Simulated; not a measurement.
Start from TlBiS2 (space group R-3m, No. 166; a = 4.085 Å, c = 21.696 Å (hexagonal axes)). Axes: x lies along a and z along c of the hexagonal cell.

All numbers come from plane-wave PAW DFT at the PBEsol level (unnamed code 420 eV), without spin-orbit coupling.

Perturbation: the cell is stretched by 1.20 % along x with no lateral relaxation, atoms relaxed at fixed cell.

Question: Predict the stress tensor and what it implies for the stiffness.

Answer: Stress of the strained cell less that of the base (GPa, compression positive):
```
  -1.01    0.00    0.00
   0.00   -0.30   -0.18
   0.00   -0.18   -0.39
```

Then −Δσ_ii/ε with ε = 0.0120 gives relaxed-ion elastic constants: C11 ≈ 84 GPa, C12 ≈ 25 GPa and C13 ≈ 32 GPa.

Whether these cells are dynamically stable was not tested.
